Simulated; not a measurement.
**A computed series for GaSe: stacking variants**

Base system: GaSe in the beta-GaS type structure (space group P6_3/mmc, No. 194; a = 3.769 Å, c = 15.960 Å).

Each stacking is fully relaxed; shifts [u, v] are in units of the layer's in-plane vectors (at 120° in hexagonal layers), while a₁, a₂ are such vectors taken at 60°.

Levels (PAW): PBE-D3(BJ) (420 eV, no spin-orbit coupling); PBEsol-D3(BJ) (420 eV, no spin-orbit coupling).

The base cell above is that of PBE-D3(BJ); each level relaxes its own structures.

```json
[
 {"case": "one layer a cell, next layer shifted by [0, 0], start P-6m2", "shift of the gap caused by the change, PBE-D3(BJ)": "+0.39 eV", "shift of the gap caused by the change, PBEsol-D3(BJ)": "+0.53 eV"},
 {"case": "one layer a cell, next layer shifted by (a₁+a₂)/3, start R3m", "shift of the gap caused by the change, PBE-D3(BJ)": "-0.06 eV", "shift of the gap caused by the change, PBEsol-D3(BJ)": "-0.05 eV"},
 {"case": "two layers a cell, second shifted by (a₁+a₂)/3, start P-6m2", "shift of the gap caused by the change, PBE-D3(BJ)": "-0.06 eV", "shift of the gap caused by the change, PBEsol-D3(BJ)": "-0.01 eV"},
 {"case": "two layers a cell, second turned by 180° and shifted by [0, 0], start P6_3/mmc", "shift of the gap caused by the change, PBE-D3(BJ)": "0.00 eV", "shift of the gap caused by the change, PBEsol-D3(BJ)": "0.00 eV"},
 {"case": "two layers a cell, second turned by 180° and shifted by (a₁+a₂)/3, start P6_3/mmc", "shift of the gap caused by the change, PBE-D3(BJ)": "+0.39 eV", "shift of the gap caused by the change, PBEsol-D3(BJ)": "+0.53 eV"},
 {"case": "two layers a cell, second turned by 180° and shifted by 2(a₁+a₂)/3, start P6_3/mmc", "shift of the gap caused by the change, PBE-D3(BJ)": "-0.13 eV", "shift of the gap caused by the change, PBEsol-D3(BJ)": "-0.10 eV"}
]
```

The two levels differ by at most 0.15 eV. They put the cases in the same order.

Each relaxation kept the symmetry of its starting cell; stability was not tested.
